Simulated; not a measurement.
Given:

Host crystal: wurtzite GaN, with a band gap (PBE, scalar-relativistic without spin-orbit coupling).

End structure of OH on the 1x1 (10-10) surface of wurtzite GaN (cut with top plane Ga + N), one in a 1x1 cell, started at the site 'hollow Ga':

```
CELL_PARAMETERS angstrom
      3.21848     0.00000     0.00000
      0.00000     5.24310     0.00000
      0.00000     0.00000    28.50000
ATOMIC_POSITIONS crystal
  Ga 0.50000 0.02811 0.34683
  N  0.50000 0.37330 0.33765
  Ga 0.00000 0.49269 0.36591
  N  0.00000 0.86834 0.36879
  Ga 0.00000 0.00004 0.43656
  N  0.00000 0.37432 0.43473
  Ga 0.50000 0.49484 0.46645
  N  0.50000 0.87236 0.46737
  Ga 0.50040 0.99892 0.53284
  N  0.50007 0.37438 0.53238
  Ga 0.00003 0.49570 0.56528
  N  0.00041 0.87284 0.56455
  Ga 0.00229 0.00074 0.63085
  N  0.00061 0.37079 0.63015
  Ga 0.50027 0.48394 0.66428
  N  0.50240 0.85183 0.65507
  O  0.44332 0.34349 0.72269
  H  0.71076 0.33264 0.73873
```

Slab: 18 atoms, 9.3 Å thick at the start under the adsorbate (thin: gaps and levels are the slab's own); k 6x4x1, smearing 0.01 eV, dipole-corrected; 8 atoms held, the rest relaxed; no symmetry held; spin-polarised, ending with about 1.0 μB a cell; orders that need a larger cell were not tried, no spin-orbit, no U, no dispersion correction. At the end it is bonded to Ga. In PBE it is, or lies within 0.03 eV of, the lowest of the starts that converged.

A negative adsorption energy means that the adsorbate is more stable on the surface than in its reference.

Problem. Predict the gap of the slab on its k-mesh from PBE.

Solution. 0.38 eV

Problem. Give the highest filled level below the top vacuum level at the level PBE.

Solution. 6.65 eV

Problem. Predict the change of the step from the bottom to the top vacuum level, against the clean slab from PBE.

Solution. 0.95 eV

Problem. Give the adsorption energy against H2O(g) − ½ H2(g) at the level PBE.

Solution. 0.44 eV
